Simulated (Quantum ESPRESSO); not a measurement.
**A self-consistent single point of B (R-3m, 15 atoms in the cell) with Quantum ESPRESSO**

Method: PBE, GBRV 1.5 ultrasoft (PBE) pseudopotentials (plane waves; Quantum ESPRESSO).

Input as run:

```fortran
&CONTROL
 calculation = 'scf'
 prefix = 'run'
 outdir = './work'
 pseudo_dir = './'
 verbosity = 'high'
 tprnfor = .true.
 tstress = .true.
/
&SYSTEM
 ibrav = 5
 celldm(1) = 9.8791916652
 celldm(4) = 0.383443631174
 nat = 15
 ntyp = 1
 ecutwfc = 40
 ecutrho = 200
 occupations = 'smearing'
 smearing = 'fermi-dirac'
 degauss = 0.0036749
/
&ELECTRONS
 conv_thr = 1e-10
/
ATOMIC_SPECIES
B     10.8100  b_pbe_v1.4.uspp.F.UPF
ATOMIC_POSITIONS {angstrom}
B     0.0000000000    0.0000000000    6.0180750000
B     1.4693247603   -0.8483150459    4.3516941048
B    -1.4693247603    0.8483150459    7.6844558952
B     0.0000000000    1.6966300918    4.3516941048
B     0.0000000000   -1.6966300918    7.6844558952
B    -1.4693247603   -0.8483150459    4.3516941048
B     1.4693247603    0.8483150459    7.6844558952
B    -0.9361552958    0.5404895120   10.6594792353
B     0.9361552958   -0.5404895120    1.3766707647
B     0.0000000000   -1.0809790241   10.6594792353
B     0.0000000000    1.0809790241    1.3766707647
B     0.9361552958    0.5404895120   10.6594792353
B    -0.9361552958   -0.5404895120    1.3766707647
B     0.0000000000    0.0000000000    4.4044124418
B     0.0000000000    0.0000000000    7.6317375582
K_POINTS {automatic}
7 7 7  0 0 0
```

The program printed (abridged):

```
     G-vector sticks info
     --------------------
     sticks:   dense  smooth     PW     G-vecs:    dense   smooth      PW
     Sum        1437    1143    339                37793    27031    4355

     bravais-lattice index     =            5
     lattice parameter (alat)  =       9.8792  a.u.
     unit-cell volume          =     790.2080 (a.u.)^3
     number of atoms/cell      =           15
     number of atomic types    =            1
     number of electrons       =        45.00
     number of Kohn-Sham states=           28
     kinetic-energy cutoff     =      40.0000  Ry
     charge density cutoff     =     200.0000  Ry
     scf convergence threshold =      1.0E-10
     mixing beta               =       0.7000
     number of iterations used =            8  plain     mixing
     Exchange-correlation=  SLA  PW   PBX  PBC
                           (   1   4   3   4   0   0   0)

     crystal axes: (cart. coord. in units of alat)
               a(1) = (   0.555228  -0.320561   0.767439 )
               a(2) = (   0.000000   0.641122   0.767439 )
               a(3) = (  -0.555228  -0.320561   0.767439 )

     reciprocal axes: (cart. coord. in units 2 pi/alat)
               b(1) = (  0.900531 -0.519922  0.434345 )
               b(2) = (  0.000000  1.039843  0.434345 )
               b(3) = ( -0.900531 -0.519922  0.434345 )

     ./b_pbe_v1.4.uspp.F.UPF
     Pseudo is Ultrasoft + core correction, Zval =  3.0
     Using radial grid of  781 points,  4 beta functions with:
     Q(r) pseudized with  8 coefficients,  rinner =    1.100   1.100   1.100

     atomic species   valence    mass     pseudopotential
     B                 3.00    10.81000     B ( 1.00)

     12 Sym. Ops., with inversion, found

     point group D_3d (-3m)
     there are  6 classes
   Cartesian axes

     site n.     atom                  positions (alat units)
   [... lines left out; the positions below are in crystal coordinates ...]
         8        B      tau(   8) = (  0.6706100  0.9931280  0.9931280  )
         9        B      tau(   9) = (  0.3293900  0.0068720  0.0068720  )
        10        B      tau(  10) = (  0.9931280  0.6706100  0.9931280  )
        11        B      tau(  11) = (  0.0068720  0.3293900  0.0068720  )
        12        B      tau(  12) = (  0.9931280  0.9931280  0.6706100  )
        13        B      tau(  13) = (  0.0068720  0.0068720  0.3293900  )
        14        B      tau(  14) = (  0.3659320  0.3659320  0.3659320  )
        15        B      tau(  15) = (  0.6340680  0.6340680  0.6340680  )

     number of k points=    44  Fermi-Dirac smearing, width (Ry)=  0.0037
                       cart. coord. in units 2pi/alat
        k(    1) = (   0.0000000   0.0000000   0.0000000), wk =   0.0058309
        k(    2) = (  -0.1286473  -0.0742745   0.0620493), wk =   0.0349854
        k(    3) = (  -0.2572945  -0.1485491   0.1240986), wk =   0.0349854
   [... 41 lines left out ...]

     Dense  grid:    37793 G-vectors     FFT dimensions: (  45,  45,  45)

     Smooth grid:    27031 G-vectors     FFT dimensions: (  40,  40,  40)

     Initial potential from superposition of free atoms

     starting charge      44.9958, renormalised to      45.0000
     Self-consistent Calculation

     iteration #  1     ecut=    40.00 Ry     beta= 0.70
     Davidson diagonalization with overlap

---- Real-time Memory Report at c_bands before calling an iterative solver
           131 MiB given to the printing process from OS
            99 MiB allocation reported by mallinfo(arena+hblkhd)
------------------
     ethr =  1.00E-02,  avg # of iterations =  2.0

     total energy              =     -95.37560417 Ry
     estimated scf accuracy    <       1.07886720 Ry

     iteration #  2     ecut=    40.00 Ry     beta= 0.70
     Davidson diagonalization with overlap

---- Real-time Memory Report at c_bands before calling an iterative solver
           164 MiB given to the printing process from OS
           132 MiB allocation reported by mallinfo(arena+hblkhd)
------------------
     ethr =  2.40E-03,  avg # of iterations =  2.6

     total energy              =     -95.39943403 Ry
     estimated scf accuracy    <       0.92629756 Ry

     iteration #  3     ecut=    40.00 Ry     beta= 0.70
   [... lines left out ...]
------------------
     ethr =  2.06E-03,  avg # of iterations =  2.0

     total energy              =     -95.63471835 Ry
     estimated scf accuracy    <       0.14175927 Ry

   [... 6 blocks of this kind left out ...]

     iteration # 10     ecut=    40.00 Ry     beta= 0.70
     Davidson diagonalization with overlap

---- Real-time Memory Report at c_bands before calling an iterative solver
           170 MiB given to the printing process from OS
           139 MiB allocation reported by mallinfo(arena+hblkhd)
------------------
     ethr =  3.24E-11,  avg # of iterations =  3.6

     total energy              =     -95.66339957 Ry
     estimated scf accuracy    <          4.8E-09 Ry

     iteration # 11     ecut=    40.00 Ry     beta= 0.70
     Davidson diagonalization with overlap

---- Real-time Memory Report at c_bands before calling an iterative solver
           170 MiB given to the printing process from OS
           139 MiB allocation reported by mallinfo(arena+hblkhd)
------------------
     ethr =  1.07E-11,  avg # of iterations =  2.0
     End of self-consistent calculation

          k = 0.0000 0.0000 0.0000 (  3369 PWs)   bands (ev):

    -7.4528  -2.8112  -2.8112  -2.7195  -2.3527  -0.4780  -0.2821  -0.2821
     1.0699   1.0716   1.0716   2.5415   2.7078   2.7078   2.7333   5.0699
     5.0699   5.4006   6.5709   6.8056   6.8056   7.5153   7.5153   8.2859
    12.1883  12.1883  12.7483  12.7483

     occupation numbers
     1.0000   1.0000   1.0000   1.0000   1.0000   1.0000   1.0000   1.0000
     1.0000   1.0000   1.0000   1.0000   1.0000   1.0000   1.0000   1.0000
     1.0000   1.0000   1.0000   0.9964   0.9964   0.0002   0.0002   0.0000
     0.0000   0.0000   0.0000   0.0000

          k =-0.1286-0.0743 0.0620 (  3353 PWs)   bands (ev):

    -7.3846  -3.5498  -2.8255  -2.4266  -2.0803  -0.8110  -0.1808  -0.0015
     0.8218   1.1004   1.4480   1.9675   3.0800   3.1787   3.5604   4.5442
     4.8095   5.3020   6.5037   6.7926   6.8554   7.1434   7.3840   8.2685
    11.7587  12.0736  12.6436  13.1030

     occupation numbers
     1.0000   1.0000   1.0000   1.0000   1.0000   1.0000   1.0000   1.0000
     1.0000   1.0000   1.0000   1.0000   1.0000   1.0000   1.0000   1.0000
     1.0000   1.0000   1.0000   0.9972   0.9903   0.2430   0.0026   0.0000
     0.0000   0.0000   0.0000   0.0000

   [... 42 blocks of this kind left out ...]

     the Fermi energy is     7.0866 ev

!    total energy              =     -95.66339957 Ry
     estimated scf accuracy    <          8.2E-11 Ry
     smearing contrib. (-TS)   =      -0.00259151 Ry
     internal energy E=F+TS    =     -95.66080806 Ry

     The total energy is F=E-TS. E is the sum of the following terms:
     one-electron contribution =      29.55295765 Ry
     hartree contribution      =      10.08460086 Ry
     xc contribution           =     -44.53444733 Ry
     ewald contribution        =     -90.76391924 Ry

     convergence has been achieved in  11 iterations

     Forces acting on atoms (cartesian axes, Ry/au):

     atom    1 type  1   force =    -0.00000000   -0.00000000   -0.00000000
     atom    2 type  1   force =    -0.00074454    0.00042986    0.00085143
     atom    3 type  1   force =     0.00074454   -0.00042986   -0.00085143
     atom    4 type  1   force =     0.00000000   -0.00085972    0.00085143
     atom    5 type  1   force =     0.00000000    0.00085972   -0.00085143
     atom    6 type  1   force =     0.00074454    0.00042986    0.00085143
     atom    7 type  1   force =    -0.00074454   -0.00042986   -0.00085143
     atom    8 type  1   force =    -0.00381018    0.00219981   -0.00076963
     atom    9 type  1   force =     0.00381018   -0.00219981    0.00076963
     atom   10 type  1   force =    -0.00000000   -0.00439961   -0.00076963
     atom   11 type  1   force =    -0.00000000    0.00439961    0.00076963
     atom   12 type  1   force =     0.00381018    0.00219981   -0.00076963
     atom   13 type  1   force =    -0.00381018   -0.00219981    0.00076963
     atom   14 type  1   force =     0.00000000    0.00000000   -0.00261249
     atom   15 type  1   force =     0.00000000    0.00000000    0.00261249

     Total force =     0.011922     Total SCF correction =     0.000007

          total   stress  (Ry/bohr**3)                   (kbar)     P=       -4.00
  -0.00000484   0.00000000  -0.00000000           -0.71        0.00       -0.00
   0.00000000  -0.00000484  -0.00000000            0.00       -0.71       -0.00
   0.00000000  -0.00000000  -0.00007185            0.00       -0.00      -10.57

   JOB DONE.
```

The run converged in 11 iterations.

The cell is neither α- nor β-boron but a hypothetical phase: the boron carbide structure, icosahedra and three-atom chains, with boron on every site. It comes from a database of computed structures and was run without spin polarisation and without a prior relaxation at this level.

Cost on one core of a shared machine: roughly 80 s.
